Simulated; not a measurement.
This concerns the formation energy of TaRh3 (Cu3Au type, Pm-3m) from the elements. Reaction: Ta (bcc) + 3 Rh (fcc) → TaRh3 (Cu3Au type). The sign is products less reactants. The value is per atom of the solid.

TaRh3 (Cu3Au type, Pm-3m), 4 atoms in the cell; spin state with PBE: run without spin, k-point mesh 12×12×12 on the run's own vectors.
```xyz
4
Lattice="3.8923 0.0000 0.0000 0.0000 3.8923 0.0000 0.0000 0.0000 3.8923" Properties=species:S:1:pos:R:3 pbc="T T T"
Ta     0.0000     0.0000     0.0000
Rh     0.0000     1.9461     1.9461
Rh     1.9461     0.0000     1.9461
Rh     1.9461     1.9461     0.0000
```

Ta (bcc, Im-3m), 1 atom in the cell, k-point mesh 26×26×26 on the run's own vectors. Conventional cell: a = b = c = 3.321 Å, α = β = γ = 90.00°.

Rh (fcc, Fm-3m), 1 atom in the cell; spin state with PBE: run without spin, k-point mesh 26×26×26 on the run's own vectors. Conventional cell: a = b = c = 3.832 Å, α = β = γ = 90.00°.

All numbers come from an electronic-structure code, plane waves with PAW, its PAW set soft_1, cutoff 500 eV. The structures are at rest with PBE; other levels are single points on them. Neutral cells; Fermi-Dirac smearing of at most 0.10 eV in the solids, energies taken to zero width. The lattices are those relaxed with PBE, so at other levels the solids can be strained. A dispersion term (D3(BJ), or D4 for r2SCAN) was computed beside these levels and is taken off wherever the name lacks it. Space groups of crystals are read within 0.01 Å. No zero-point or thermal terms. Spin-orbit coupling is left out.

Problem. Predict the value from r2SCAN.

Solution. -0.65 eV/atom, for Ta (bcc) + 3 Rh (fcc) → TaRh3 (Cu3Au type).
